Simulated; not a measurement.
The reference is HfN in the rock salt structure (space group Fm-3m, No. 225; a = 4.5482 Å; relaxed with 0.1 eV smearing). Axes: x, y, z lie along the cube axes.

The values are results of DFT with PBE, PAW potentials and a 420 eV plane-wave cutoff, no SOC, not measurements.

One thing is altered: biaxial strain −3.00 %, plane normal [001], relaxed out of plane (Cartesian); in-plane vectors clamped, the third vector and the atoms free.

Question: What does the calculation give for the ratio −ε⊥/ε∥ after the change?

Answer: The ratio −ε⊥/ε∥ amounts to 0.40.

Whether these cells are dynamically stable was not tested. The final runs are not spin-polarised. An odd electron count without spin: HfN.
